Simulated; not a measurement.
We consider KLaS2 (R-3m, No. 166, 4 atoms in the cell; start mp-15781), described by PBEsol (PAW).

Numerical settings: plane-wave cutoff 500 eV, 12×12×12 k mesh, Fermi–Dirac smearing 0.05 eV, scalar-relativistic PAW data made under PBE.

Cell (relaxed at this level):

KLaS$_{2}$ is modelled in the trigonal space group R-3m, hexagonal axes (No. 166), Pearson symbol hR4. Cell: a = b = 4.2434 Å, c = 21.6810 Å, α = β = 90.00°, γ = 120.00°. K on 3b sees 6 S at 3.227 Å (octahedral). La on 3a sees 6 S at 2.879 Å (octahedral). S on 6c has 3 La at 2.879 Å and 3 K at 3.227 Å (octahedral). (Neighbours: up to the widest gap in distance over summed covalent radii, below 1.35, at either atom; cation-cation and far metal-metal contacts left out.)
(The calculation used a cell of 4 atoms; values per cell refer to that cell.)

Estimate the band gap that the calculation returns.


band gap: 2.54 eV (on the SCF k mesh)

Note: the relaxation could not lower the start's symmetry, so the cell can be a saddle point above a distorted one.

Spin–orbit coupling is not included.

The computed numbers hold no vibrational or temperature effects.

It cost around 4 core-minutes (rough) of CPU time.

A start named mp-… is a Materials Project structure, which need not be a measured phase.
